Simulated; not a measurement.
**Ca(OH)₂ (P-3m1, No. 164)**

Method: rVV10 (PAW).

Settings: plane-wave cutoff 500 eV, scalar-relativistic PAW data made under PBE.

Cell: relaxed at this level.

For Ca(OH)₂ (P-3m1, No. 164), the volume per atom comes out as 10.78 Å³/atom and the lattice constant a is 3.599 Å. The c axis length is 4.804 Å.

Note: the relaxation could not lower the start's symmetry, so the cell can be a saddle point above a distorted one.

Static lattice: no zero-point or thermal effects.
